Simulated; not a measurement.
Base system: CsPbBr3 in the cubic perovskite structure (space group Pm-3m, No. 221; a = 5.8721 Å).

It is then changed as follows: Cl takes the place of Br on all its sites; the structure is relaxed again.

Levels (PAW): PBEsol (420 eV, no spin-orbit coupling); PBEsol+SOC (420 eV, spin-orbit coupling included).

The geometry is relaxed with PBEsol.

| Quantity | Result |
|---|---|
| PBEsol band gap | 1.83 eV |
| PBEsol hole mass | 0.17 mₑ (at R) |
| PBEsol pressure | 0.00 GPa |

With PBEsol+SOC at the same geometry, the band gap falls by 1.217 eV, from 1.83 eV to 0.62 eV; the hole mass goes from 0.17 mₑ (at R) to 0.12 mₑ (at R); the pressure goes from zero to -0.12 GPa.

Single points use the geometry relaxed with PBEsol. The spin-orbit shifts are approximate. Spin-orbit coupling, missing from the scalar runs, can matter with Pb. Effective masses come from finite differences of ±0.01 Å⁻¹. Whether these cells are dynamically stable was not tested. Many cubic perovskites are stable only at high temperature; tilts and polar distortions were not tested. This is not the structure that CsPbCl3 has at room temperature and ambient pressure. This is not the structure that CsPbBr3 has at room temperature and ambient pressure.
